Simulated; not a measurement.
Step 1 of the relaxation of Cl interstitial in zinc-blende ZnSe, charge −1: positions (Å) and forces (eV/Å). The numbers are results of PBE, PAW (plane waves to 420 eV), not measurements. 2×2×2 shifted k-points, no spin polarisation. The relaxation began from host sites, with small random moves. Other starts of this defect can end lower.

```
65
Lattice="11.4690 0.0000 0.0000 0.0000 0.0000 -11.4690 0.0000 11.4690 0.0000" Properties=species:S:1:pos:R:3:forces:R:3 pbc="T T T"
Zn     0.0509    -0.0030     0.0317   -0.1493   -0.0763   -0.1121
Zn    -0.0083     2.8521    -2.9247    0.1007    0.1572    0.1550
Zn     2.9059     2.8705    -0.0458   -0.1617    0.2408    0.2658
Zn     2.8416    -0.0252    -2.9153    0.4081   -0.0501    0.2700
Se     1.4392     4.3395    -1.4792   -0.1333    1.2851    0.1997
Se     1.4689     1.4077    -4.2599   -0.2855    0.2512   -2.1485
Se     4.3057     1.4835    -1.4667    1.8124   -0.4994   -0.0496
Se     4.3040     4.2975    -4.3086    0.0316    0.1069   -0.0182
Zn    -0.0084     5.7337     0.0032    0.2572   -0.0242   -0.2554
Zn    -0.0088     8.6000    -2.8670    0.2578   -0.0341    0.1451
Zn     2.8701     8.6103     0.0005   -0.1280   -0.1170   -0.1920
Zn     2.8732     5.7313    -2.8614   -0.0773    0.1246    0.0649
Se     1.4787    10.0112    -1.4650   -0.3138   -1.5309    0.1833
Se     1.4338     7.1600    -4.2970    0.0014    0.0654   -0.1851
Se     4.3072     7.1741    -1.4314    0.1423   -0.0479    0.0002
Se     4.2969    10.0277    -4.2983    0.1907   -0.0519   -0.1468
Zn     0.0014    -0.0042    -5.7266    0.2221    0.2281    0.0103
Zn     0.0075     2.8698    -8.5976    0.1256   -0.1501    0.0201
Zn     2.8691     2.8760    -5.7354   -0.1986   -0.2273    0.0345
Zn     2.8683    -0.0076    -8.6065   -0.0984    0.1216    0.1191
Se     1.4287     4.3073    -7.1643    0.0571    0.0739   -0.0075
Se     1.4517     1.4295    -9.9783    0.0407    0.1650    1.4096
Se     4.2932     1.4332    -7.1635    0.1824   -0.0006   -0.0425
Se     4.3047     4.3068   -10.0298    0.0405   -0.0022    0.0277
Zn     0.0011     5.7366    -5.7432    0.0269    0.0246    0.0737
Zn     0.0003     8.6092    -8.6068    0.0870   -0.0517    0.0291
Zn     2.8630     8.6097    -5.7342   -0.0697   -0.1031    0.0318
Zn     2.8713     5.7349    -8.6098   -0.0431    0.0236    0.0637
Se     1.4384    10.0340    -7.1606   -0.0423   -0.1106   -0.0476
Se     1.4364     7.1616   -10.0410   -0.0184    0.0780    0.1190
Se     4.3070     7.1742    -7.1657   -0.0283   -0.0341   -0.0135
Se     4.3030    10.0312   -10.0431    0.0198    0.0242    0.0820
Zn     5.7288    -0.0066    -0.0019   -0.0783    0.3292   -0.2598
Zn     5.7348     2.8718    -2.8750    0.0980   -0.0814    0.1586
Zn     8.6055     2.8592    -0.0014    0.0924   -0.1825   -0.3310
Zn     8.5999    -0.0082    -2.8642    0.0069    0.2302    0.1655
Se     7.1673     4.3098    -1.4334    0.0553    0.0703   -0.0148
Se     7.1676     1.4361    -4.2922    0.0031   -0.0505   -0.1875
Se    10.0604     1.4318    -1.4881   -1.7913   -0.1143    0.3585
Se    10.0369     4.2963    -4.2933   -0.1112    0.1465   -0.2701
Zn     5.7390     5.7319     0.0073   -0.0476    0.0125   -0.1239
Zn     5.7390     8.6094    -2.8656   -0.0297   -0.0433    0.0746
Zn     8.6005     8.5941     0.0046   -0.0018   -0.0082   -0.1032
Zn     8.6096     5.7345    -2.8716   -0.0671   -0.0011    0.0828
Se     7.1624    10.0410    -1.4295    0.0567   -0.1526   -0.0057
Se     7.1640     7.1713    -4.3082    0.0558   -0.0164    0.0582
Se    10.0394     7.1624    -1.4393   -0.1627    0.0793    0.0493
Se    10.0415    10.0381    -4.2949   -0.0918   -0.0828   -0.0736
Zn     5.7302     0.0066    -5.7302    0.0226    0.0320   -0.0046
Zn     5.7389     2.8738    -8.5974   -0.0280   -0.0999   -0.0055
Zn     8.5950     2.8651    -5.7290    0.0446   -0.0773   -0.0203
Zn     8.5994    -0.0002    -8.6104    0.0301    0.0341    0.0451
Se     7.1681     4.3094    -7.1652    0.0219   -0.0505    0.0058
Se     7.1726     1.4311   -10.0428   -0.0419    0.0162    0.1325
Se    10.0432     1.4321    -7.1724   -0.1600    0.0119    0.0802
Se    10.0415     4.3045   -10.0409   -0.0546   -0.0587    0.0686
Zn     5.7357     5.7307    -5.7264   -0.0572    0.0199   -0.0257
Zn     5.7302     8.6015    -8.6097    0.0298    0.0077    0.0363
Zn     8.6057     8.5996    -5.7267    0.0338    0.0282   -0.0152
Zn     8.6019     5.7261    -8.5987    0.0173    0.0213   -0.0533
Se     7.1741    10.0288    -7.1669   -0.0484    0.0406   -0.0105
Se     7.1628     7.1609   -10.0356    0.0671    0.0376    0.0565
Se    10.0297     7.1669    -7.1750    0.0200    0.0193    0.0255
Se    10.0362    10.0270   -10.0386   -0.0326    0.0136    0.0048
Cl     1.4521     1.4392    -1.3768   -0.1079    0.0102    0.0160
```

The cell's energy here lies 1.06 eV above the relaxed end, reached after 5 steps.
